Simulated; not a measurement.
**Localised support functions against plane waves: [110] wire, round, 0.68 nm across, 6 periods a cell, H-ended**

Diamond wire, C96H60, 156 atoms, zone centre alone, PBE, one geometry. Plane waves go to 420 eV, and the support functions use the grid of that cutoff, so the energy difference is not one from the complete-basis limit. Rule: support functions less plane waves on one geometry. Spin-orbit coupling is left out.

```tsv
pair	free energy, first less second (meV/atom)	force difference, rms (meV/Å)	largest (meV/Å)	gaps (eV)	cost of the first against the second (rough)
support functions, medium against plane waves	-3.57	4.6	11	3.864 / 3.864	5
```
